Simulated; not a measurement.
## One hop of Zr vacancy in ZrIr3 (Pm-3m), neutral cell

Consider Zr vacancy in ZrIr3 (Pm-3m), neutral cell. The numbers are results of PBE, PAW (plane waves to 420 eV), not measurements.

Settings: 32 host sites, the relaxed PBE lattice, a 2×2×2 k-point mesh shifted by half a step, smearing 0.10 eV, spin-restricted, no image-charge correction. Energies are static. Spin-orbit coupling is left out. Forms of the defect that were not tried may lie lower. The order of the sites in energy changes with the mesh.

Barriers: single points on a 4×4×4 k-point mesh shifted by half a step at the bands' geometries (they differ from the bands' own by up to 0.32 eV, and are uncertain by about as much).

| Route | Start site over the lowest site run (eV) | Hop (Å) | Forward barrier (eV) | Backward barrier (eV) | Neighbours at the start | Neighbours at the saddle | Saddle order | Forward, on the band's own sampling (eV) |
|---|---|---|---|---|---|---|---|---|
| one Ir neighbour of the other sublattice jumps into the vacancy and becomes an antisite | 0.00 | 2.67 | 2.21 | 2.16 | 4 Ir at 2.71, 4 Ir at 2.87; 2 Zr at 2.81, Zr at 2.91 Å | 4 Ir at 2.52, 2 Ir at 3.11; 2 Zr at 3.03 Å | first order | 2.08 |

The path comes from a CI-NEB run. No other route is compared here.

The whole set of runs took roughly 2.5 core-hours.
